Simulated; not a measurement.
(AlAs)6/(InAs)6 zinc blende (001) superlattice on InP

A (001) superlattice of 6 double layers of AlAs and 6 of InAs (both in the zinc blende type), in-plane lattice that of InP; the cell holds Al6As12In6. Offsets are the edge of InAs less that of AlAs.

Levels used, each named beside its values: PBE (plane waves to 420 eV, PAW); HSE06 (plane waves to 420 eV, PAW); HSE06 with spin-orbit coupling (plane waves to 420 eV, PAW). Geometries and values that name no level are of the first. Values not marked SOC have no spin–orbit coupling; PBE gaps are too small against experiment. Its k-point mesh 7×7×1, Fermi–Dirac width 0.01 eV. HSE06 ran on meshes of its own (4×4×1, 5×5×4, 5×5×3, 4×4×3); its edges and gaps are taken over the mesh and over extra points off it, mostly where PBE has its edges.

```
Property                                                                                  Value
------------------------------------------------------------------------  ---------------------
period                                                                                  35.72 Å
in-plane lattice vector                                                                 4.215 Å
strain of bulk AlAs held on this lattice, in plane and along the normal   +4.05 %, then -4.01 %
strain of bulk InAs held on this lattice, in plane and along the normal   -3.66 %, then +3.74 %
PBE gap of the superlattice over the mesh and listed points off it                      0.17 eV
HSE06 gap of the superlattice over the mesh and listed points off it                    0.82 eV
HSE06+SOC gap of the superlattice over the mesh and listed points off it                0.71 eV
valence offset with the HSE06 line-up                                                  +0.45 eV
conduction offset with the HSE06 line-up                                               -1.09 eV
valence offset (HSE06+SOC)                                                             +0.53 eV
conduction offset (HSE06+SOC)                                                          -1.08 eV
alignment (HSE06+SOC)                                                       type I (straddling)
```

```xyz
24
Lattice="4.2147 0.0000 0.0000 0.0000 4.2147 0.0000 0.0000 0.0000 35.7185" Properties=species:S:1:pos:R:3 pbc="T T T"
Al     0.0000     0.0000     0.0778
As     2.1074     0.0000     1.4546
Al     2.1074     2.1074     2.8299
As     0.0000     2.1074     4.2049
Al     0.0000     0.0000     5.5789
As     2.1074     0.0000     6.9532
Al     2.1074     2.1074     8.3274
As     0.0000     2.1074     9.7015
Al     0.0000     0.0000    11.0764
As     2.1074     0.0000    12.4517
Al     2.1074     2.1074    13.8286
As     0.0000     2.1074    15.1815
In     0.0000     0.0000    16.7985
As     2.1074     0.0000    18.3987
In     2.1074     2.1074    20.0016
As     0.0000     2.1074    21.6048
In     0.0000     0.0000    23.2087
As     2.1074     0.0000    24.8124
In     2.1074     2.1074    26.4162
As     0.0000     2.1074    28.0201
In     0.0000     0.0000    29.6233
As     2.1074     0.0000    31.2262
In     2.1074     2.1074    32.8264
As     0.0000     2.1074    34.4434
```
